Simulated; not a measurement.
**(Ga,Zn)(As,Se): GaZnAsSe**

A 32-atom cell of (Ga,Zn)(As,Se) started in the zinc blende structure, site fractions Ga 0.500, Zn 0.500, As 0.500, Se 0.500, short-range order -0.33 among the nearest mixed sites of the first mixed sublattice (0 is random, a negative value favours unlike neighbours), space group Pmm2 at the end, an ordered arrangement that its symmetry holds.

The mixing enthalpy is taken against the end members in the zinc blende type, relaxed in the same cell and mesh.

Computed with PBE (plane waves to 420 eV, PAW). No spin–orbit coupling; PBE gaps are too small against experiment. Its k-point mesh 3×3×3, Fermi–Dirac width 0.01 eV.

The volume per atom is 23.85 Å³. The As–Ga bonds (within 1.22 times the sum of covalent radii) comes out as 2.446 Å on average, from 2.446 to 2.446 (16), the Ga–Se bonds (within 1.22 times the sum of covalent radii) is 2.556 Å on average, from 2.556 to 2.556 (16) and the As–Zn bonds (within 1.22 times the sum of covalent radii) is 2.434 Å on average, from 2.434 to 2.434 (16). The Se–Zn bonds (within 1.22 times the sum of covalent radii) is 2.541 Å on average, from 2.541 to 2.541 (16). The mixing enthalpy per site of the first mixed sublattice comes out as 132 meV and the departure of the mean lattice parameter from Vegard's line is +0.3 %. The PBE gap over the mesh and listed points off it is 0.26 eV and the gap bowing from this cell (PBE) comes out as 1.6 eV.

```xyz
32
Lattice="-5.8159 5.8159 5.7214 5.8159 -5.8159 5.7214 5.7345 5.7345 -5.7214" Properties=species:S:1:pos:R:3 pbc="T T T"
Ga     5.7549     2.8469    -2.7758
Zn     5.7752    -0.0407    -0.1047
Ga     5.7956    -2.9283     2.9455
Ga     2.8469     5.7549    -2.7758
Zn     0.0000     0.0000    -0.1047
Zn     2.8673     2.8673    -0.1047
Ga     2.8876    -0.0204     2.9455
Ga     5.7549     2.8469     2.9455
Zn     2.9080    -2.9080     5.6166
Zn    -0.0407     5.7752    -0.1047
Ga    -0.0204     2.8876     2.9455
Ga     2.8469     5.7549     2.9455
Zn     0.0000     0.0000     5.6166
Zn     2.8673     2.8673     5.6166
Ga    -2.9283     5.7956     2.9455
Zn    -2.9080     2.9080     5.6166
As     1.4540    -1.4540     4.3140
Se     7.2088     1.3929     1.4272
As     1.4133     4.3212    -1.4073
As    -1.4540     1.4540     4.3140
Se     1.4336     1.4336     1.4272
Se     4.3009     4.3009     1.4272
As     4.3212     1.4133     4.3140
As    -4.3619     4.3619     4.3140
Se    -1.4743     4.3416     1.4272
Se     1.3929     7.2088     1.4272
As     1.4133     4.3212     4.3140
As     4.3619    -4.3619     4.3140
Se     1.4336     1.4336     7.1486
Se     4.3009     4.3009    -4.2941
As     4.3212     1.4133    -1.4073
Se     4.3416    -1.4743     1.4272
```
